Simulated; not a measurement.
**SiF4 (I-43m, No. 217, 5 atoms in the cell): properties by level of theory**

| level (code) | equilibrium lattice constant a (Å) | cohesive energy (eV/atom) | band gap (eV) |
|---|---|---|---|
| PBE | 5.812 | 4.99 | 7.96 |
| PBEsol | 5.658 | 5.25 | 7.96 |
| PBE0 | 5.695 | 4.85 | 11.07 |

Computed values are for a static lattice.  Band gaps are at the measured cell; lattice constants and cohesive energies are for each level's own relaxed cell. The lattice constants come from equation-of-state fits for PBE and PBEsol, and from a direct relaxation for PBE0. No dispersion correction is included, though van der Waals forces help to hold this molecular crystal together. Cutoffs and k meshes differ between the levels. The program's density-functional and Hartree–Fock values are scalar-relativistic unless marked +SOC, with PAW data made under PBE.

Caveats: the relaxation could not lower the start's symmetry, so the cell can be a saddle point above a distorted one (PBE, PBEsol, PBE0). The program's density-functional and Hartree–Fock values are scalar-relativistic unless marked +SOC, with PAW data made under PBE.

Free atoms are spin-polarised, in the lowest state found; at levels without +SOC their spin–orbit coupling is left out.

Computed values are for the static lattice.

The program is a code for electronic structure.
